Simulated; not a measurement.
**How far PBE and PBEsol part for ZnInGaO4, Zn → Cd**

The reference is ZnInGaO4 (space group R3m, No. 160; a = 3.356 Å, c = 26.114 Å (hexagonal axes)).

(Cell as relaxed with PBE. This is an ordered model, with Ga and Zn in separate layers; in the real crystal they mix on shared sites, which gives R-3m on average.)

Levels (PAW, earlier PAW set): PBE (420 eV, no SOC); PBEsol (420 eV, spin-orbit coupling left out).

Each level relaxes its own structure.

| base | PBE | PBEsol |
|---|---|---|
| volume per atom | 12.13 Å³ | 11.67 Å³ |
| lattice parameter a | 3.356 Å | 3.315 Å |
| band gap | 1.11 eV | 1.17 eV |

The change: Cd takes the place of Zn on all its sites; the structure is relaxed again.

```tsv
quantity	PBE	PBEsol
band gap	0.63 eV	…
electron mass	0.13 mₑ along c, 0.15 mₑ across (at Γ)	…
valence-band top at Γ (three highest levels, from the VBM)	0.00, 0.00, -0.46 eV	…
lattice parameter a	3.425 Å	…
```

### Question
Given the PBE results, estimate those of PBEsol.

### Answer

- band gap, PBEsol: 0.67 eV
- electron mass, PBEsol: 0.14 mₑ along c, 0.15 mₑ across (at Γ)
- valence-band top at Γ (three highest levels, from the VBM), PBEsol: 0.00, 0.00, -0.55 eV
- lattice parameter a, PBEsol: 3.378 Å

PBE's band gap lies 0.04 eV below PBEsol's; PBE's lattice parameter a lies 0.047 Å above PBEsol's (1.4 %). Neither level is exact; PBEsol is the comparison here, not a measurement.

Effective masses come from finite differences of ±0.01 Å⁻¹. Stability against distortions was not tested. As relaxed here, CdInGaO4 is a hypothetical phase, not in the database extracts checked.
